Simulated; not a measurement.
Here is the system:

End structure of a Pt slab with (111) faces (7 atoms a cell, 7 planes), at the in-plane lattice given:

```xyz
7
Lattice="2.7719 0.0000 0.0000 1.3859 2.4005 0.0000 0.0000 0.0000 31.0000" Properties=species:S:1:pos:R:3 pbc="T T T"
Pt     0.0000     0.0000     7.8084
Pt     1.3859     0.8002    10.1486
Pt     2.7719     1.6003    12.4677
Pt     0.0000     0.0000    14.7896
Pt     1.3859     0.8002    17.1116
Pt     2.7719     1.6003    19.4306
Pt     0.0000     0.0000    21.7709
```

Model: 7-atom slab, 12x12x1 mesh, Fermi-Dirac 0.1 eV, dipole correction, single point; on the structure that PBE left; no spin, no spin-orbit, no U.

Give the work function of the top face at the level r2SCAN, at the PBE geometry.

5.77 eV
